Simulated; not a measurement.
Starting geometry of a relaxation of a model of amorphous Ti20O42Hf, as a machine-learned potential (CHGNet) left it. It is a model cell: composition and starting density were chosen by hand, and all elements were melted together.

```xyz
63
Lattice="9.1842 0.0000 0.0000 0.0000 9.1842 0.0000 0.0000 0.0000 9.1842" Properties=species:S:1:pos:R:3 pbc="T T T"
Ti     1.8770     8.4282     5.0527
Ti     4.2691     6.6937     1.0341
Ti     3.3129     4.6699     7.8843
Ti     6.2799     1.7828     6.7461
Ti     5.2051     0.8966     0.2547
Ti     0.1345     3.3936     6.8538
Ti     1.2783     7.9316     1.5840
Ti     7.7827     7.2665     6.5766
Ti     1.3919     6.8988     7.9925
Ti     6.5727     2.0385     3.4047
Ti     0.4299     5.5176     4.3613
Ti     5.5856     8.5855     4.8324
Ti     2.6182     2.9259     4.6304
Ti     8.4281     8.7992     3.4399
Ti     2.8452     1.1904     7.2607
Ti     6.8411     5.5163     2.9937
Ti     6.5550     4.7567     8.6262
Ti     0.2048     4.4956     0.9385
Ti     2.0526     2.2418     1.1421
Ti     4.1569     6.0300     4.7660
O      1.2635     8.7914     3.2530
O      1.0048     3.7054     5.0934
O      3.8176     8.0239     4.6843
O      4.7325     4.9631     0.0768
O      0.4774     4.5615     2.7017
O      6.9286     1.0967     8.5489
O      2.1151     8.4668     6.9651
O      8.5111     5.6202     5.8400
O      5.8507     3.3791     7.4922
O      3.0410     6.6535     8.6877
O      6.7237     8.7991     6.2764
O      2.4957     1.1177     5.3532
O      7.9544     2.4288     6.2104
O      1.4800     5.2077     7.3130
O      3.0922     3.0781     6.8310
O      5.5640     1.5214     4.9266
O      0.6114     6.3930     0.5362
O      2.4880     2.3326     2.8742
O      6.4964     8.8453     3.3231
O      4.0853     5.6259     6.5208
O      8.3367     6.6321     3.3289
O      8.4257     4.1095     8.3404
O      3.5272     1.7768     0.0639
O      6.7367     6.3121     7.7928
O      7.3434     4.9857     1.2276
O      5.7641     1.8159     1.7535
O      9.1197     8.2582     5.2271
O      5.9980     6.6364     4.8958
O      4.6335     0.7588     7.3688
O      1.6636     0.1491     0.4817
O      5.1226     6.0425     2.5992
O      2.8047     7.0271     2.0329
O      0.1512     2.3550     0.9920
O      3.7767     4.2658     4.2779
O      1.9728     6.4318     4.7319
O      2.0312     3.9865     0.4020
O      8.8770     8.0480     7.8952
O      5.0387     8.3312     0.6707
O      6.8104     3.8505     3.6885
O      8.2802     1.4283     3.5929
O      0.8904     1.8501     7.6627
O      8.5733     8.7140     1.5012
Hf     8.8386     0.7011     9.0297
```

Level of theory: PBE, scalar-relativistic without spin-orbit coupling (plane waves to 420 eV, PAW). Sampling: the zone centre alone; Fermi-Dirac width 0.02 eV; no spin polarisation. The cell may change its shape at fixed volume.

Bonds are counted up to Ti-Ti 3.12 Å, Ti-O 2.52 Å, Ti-Hf 3.23 Å, O-O 1.58 Å, O-Hf 2.65 Å, Hf-Hf 3.34 Å. Two cations that share two anions don't count as bonded, nor two that share one unless they lie closer than Ti-Ti 3.04 Å, Ti-Hf 3.15 Å, Hf-Hf 3.25 Å.

What does the relaxation do?

The energy falls by 25 meV/atom in 18 steps, and the largest force component goes from 0.57 to 0.021 eV/Å. The calculation finished and met its thresholds. Stress components of up to 2.0 GPa stay. Mean coordination at one set of cut-offs (metal atoms count anions alone where O, N, F or Cl are present): Ti 5.35 to 5.30, O 2.69 to 2.67, Hf 6.00 to 6.00.

Which 6 atoms move most, and how (Å, apart from the cell's own change and a common shift)?


| atom | dx | dy | dz |
|---|---|---|---|
| O35 | -0.32 | 0.11 | 0.26 |
| Ti16 | 0.10 | -0.20 | -0.34 |
| Ti20 | -0.15 | 0.04 | 0.31 |
| O45 | 0.11 | -0.26 | -0.16 |
| Ti6 | 0.23 | -0.07 | 0.16 |
| O48 | -0.14 | 0.06 | 0.24 |
